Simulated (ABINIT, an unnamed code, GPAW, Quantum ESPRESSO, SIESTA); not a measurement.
# Code comparison for TiB2 (P1, 3 atoms in the cell)

Self-consistent single point.

```
TiB2
1.0
    3.02593     0.00000     0.00000
   -1.51296     2.62053     0.00000
    0.00000     0.00000     3.22877
Ti B
1 2
Cartesian
  0.02030   0.00498   0.00082
 -0.01647   1.73840   1.62482
  1.50913   0.87715   1.60314
```

Shared settings, as the unnamed code writes them: kpoints.mp_grid.grid = 6 6 5; scf.occupations.method = fermi_dirac; scf.occupations.width = 0.05 eV. Potentials and cutoffs stand in the table.

```csv
code,model,pressure (GPa),largest force (eV/Å),cutoff
Quantum ESPRESSO,"PBE, GBRV 1.5 ultrasoft (PBE) pseudopotentials",0.94,0.475,50 Ry
SIESTA,"GGA PBE, numerical atomic orbitals DZP, PseudoDojo PBE standard norm-conserving potentials (rewritten from UPF to PSML)",0.85,0.489,grid 350 Ry
GPAW,"PBE, GPAW PAW datasets PBE (gpaw-data 1.0.1)",–,0.479,950 eV
ABINIT,"PBE, PAW (JTH v2.0 PBE PAW)",1.51,0.479,816 eV
unnamed code,"PBE, default PAW files",0.96,0.476,420 eV
```

Size of the force on each atom (eV/Å): Sizes of forces hide their directions.

```
code                Ti1     B2     B3
----------------  -----  -----  -----
Quantum ESPRESSO  0.440  0.475  0.181
SIESTA            0.441  0.489  0.183
GPAW              0.442  0.479  0.183
ABINIT            0.441  0.479  0.182
unnamed           0.440  0.476  0.181
```

A dash marks a value that a program does not give, or that is left out as unsure.

On the unnamed code's run: spin polarisation is off.

The spread over the programs that give each value: pressure within 0.66 GPa; largest force within 0.014 eV/Å.

SIESTA uses small atom-centred bases, whose incompleteness enters pressures, forces and empty levels differently from a plane-wave cutoff. The unnamed code's pressure is given at a fixed set of plane waves, as the other plane-wave codes print theirs; with its correction for the finite basis it is 1.18 GPa (the shift of 0.23 GPa shows how far the cutoff is from converged). The pressure of GPAW is left out: its cutoff lies under the one at which its stress was checked.

On the base mesh (8 8 7) the same programs gave: the unnamed code pressure 0.66 GPa; Quantum ESPRESSO pressure 0.64 GPa; ABINIT pressure 1.21 GPa; SIESTA pressure 0.51 GPa.

The starting cell comes from a database of computed structures (which also holds hypothetical and non-ambient phases and stackings), without a prior relaxation at this level. Its atoms were displaced at random from the sites of space group no. 191.

Left out of this page: CP2K (on another mesh).

Keys are those of the unnamed code.
